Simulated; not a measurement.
# Ta2O5, pressure series

Take Ta₂O₅ (space group Pmmm, No. 47; a = 3.670 Å, b = 3.859 Å, c = 6.433 Å; a cell from a computed database, its experimental status unchecked) as the base.

Cell and atoms are relaxed at each pressure.

Levels (PAW): PBEsol (420 eV, no spin-orbit coupling); HSE06 (420 eV, spin-orbit coupling left out).

Band gaps by level, all at the geometries relaxed with PBEsol:

| case | PBEsol | HSE06 |
|---|---|---|
| base | 0.32 eV | 1.58 eV |
| pressure −1 GPa | 0.32 eV | (withheld) |
| pressure 0.3 GPa | 0.32 eV | 1.58 eV |
| pressure 0.7 GPa | 0.33 eV | 1.58 eV |
| pressure 1.5 GPa | 0.33 eV | 1.58 eV |
| pressure 3 GPa | 0.33 eV | (withheld) |
| pressure 5 GPa | 0.34 eV | (withheld) |
| pressure 7.5 GPa | 0.35 eV | (withheld) |

**Question.** What belongs in the blanks?

**Answer.** 
- pressure −1 GPa, HSE06: 1.57 eV
- pressure 3 GPa, HSE06: 1.59 eV
- pressure 5 GPa, HSE06: 1.61 eV
- pressure 7.5 GPa, HSE06: 1.62 eV

Single points use the geometry relaxed with PBEsol. The hybrid gap comes from the SCF mesh plus the semilocal run's edge points and a few special points and is an upper bound. Spin-orbit coupling, missing from the scalar runs, can matter with Ta. Load acts through the strain it causes; cell and atoms are relaxed under it. Stability against distortions was not tested. Competing high-pressure phases were not computed.
